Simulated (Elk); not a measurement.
Convergence study of the k-point mesh for FeAl (P4mm, 2 atoms in the cell)

```
CELL_PARAMETERS angstrom
      2.91873     0.00000     0.00000
      0.00000     2.91873     0.00000
      0.00000     0.00000     2.91873
ATOMIC_POSITIONS crystal
  Al 0.50000 0.50000 0.51713
  Fe 0.00000 0.00000 0.00000
```

Method of the run: Elk with LDA (PW92), all-electron FP-LAPW, Elk's shipped species files, LAPW+lo basis.

Base settings: rgkmax = 8; swidth = 0.00367493 Ha; ngridk = 5 5 5; gmaxvr = 16 1/bohr; nxoapwlo = 1; rmtscf = 0.96; maxscl = 100.

The second cell is the first with its lattice scaled by 0.98.

Only quantities that move along the ladder and can be compared are tabulated.

The starting cell has typed, rounded lattice constants, without a prior relaxation at this level. Its lattice was rescaled by up to half a per cent. One atom was moved a little off its site on purpose. Spin polarisation is off. Values depend on the basis (sphere radii, cutoffs, local orbitals), which need not be converged. Without a gap this mesh is coarse (it stands for a supercell whose shortest vector is 15 Å).

| ngridk | free energy less the last step's (meV/atom) | energy of the compressed cell less the first (meV/atom) |
|---|---|---|
| 2 2 2 | 69.63 | -50.60 |
| 3 3 3 | 23.51 | -60.60 |
| 4 4 4 | -42.13 | -72.22 |
| 5 5 5 | 22.22 | -60.66 |
| 6 6 6 | -2.47 | -65.92 |
| 7 7 7 | -1.98 | -64.59 |
| 9 9 9 | -3.46 | -65.09 |
| 10 10 10 | 0.45 | -64.68 |
| 11 11 11 | 0.79 | -64.65 |
| 12 12 12 | -0.73 | -64.94 |
| 13 13 13 | 0.49 | -64.42 |
| 15 15 15 | -0.26 | -64.46 |
| 16 16 16 | 0.31 | -64.71 |
| 18 18 18 | 0.11 | -64.70 |
| 20 20 20 | 0.00 | -64.64 |

Coarsest ngridk that holds the free energy within 5 meV/atom of the last step, with all finer ones: 6 6 6; the step before is off by 22 meV/atom.

Coarsest ngridk that holds the energy of the compressed cell less the first within 0.5 meV/atom of the last step, with all finer ones: 7 7 7; the step before is off by 1.3 meV/atom.

The energy difference between the two cells stays within 1 meV/atom of the last step's from 7 7 7 on, the total only from 10 10 10 on: much of the error is common to both cells and cancels.
